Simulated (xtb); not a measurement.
xtb 6.7.1, GFN1-xTB: Cd(k2OAc)(Cp) (CC1[O][Cd+]<-[O]=1.c1cc[cH-]c1), 18 atoms. The geometry is a generated start, not checked to be a minimum at this level.

```
Property                  Result
-----------------  -------------
run flags                 --grad
method                  GFN1-xTB
--acc                1 (default)
--etemp (K)        300 (default)
basis functions               56
valence electrons             50
```

```xyz
18

Cd    -0.0014    -0.1134    -0.0208
C      2.5287     2.5554     1.3342
C      1.5541     1.5347     0.8063
O      0.3416     1.8323     0.6797
O      1.9574     0.3820     0.5049
H      3.5132     2.3817     0.9102
H      2.1740     3.5553     1.1036
H      2.5882     2.4427     2.4149
C     -0.6201    -2.2954    -0.5532
C     -0.7442    -1.5273    -1.7430
C     -1.8002    -0.5995    -1.5517
C     -2.3220    -0.7884    -0.2557
C     -1.5922    -1.8257     0.3716
H     -0.0196    -3.1856    -0.4389
H     -0.2624    -1.7490    -2.6851
H     -2.2298     0.0265    -2.3201
H     -3.2058    -0.3147     0.1435
H     -1.8595    -2.3115     1.2997
```

Charge 0 and multiplicity 1 are set for this test and not shown to be the ground state.

One run each on 1 thread. Values of broydamp tried: 0.02, 0.05, 0.1, 0.2, 0.4 (default), 0.6, 0.8, 1.

### Question
Predict the course of the SCC iterations along this series.

### Answer
Fewest SCC iterations: 0.4 (default) with 10. The count rises to 21 at 0.02. All converge to one solution.

```tsv
broydamp	SCC iterations	end
0.02	21	same solution
0.05	19	same solution
0.1	17	same solution
0.2	13	same solution
0.4 (default)	10	same solution
0.6	12	same solution
0.8	13	same solution
1	15	same solution
```
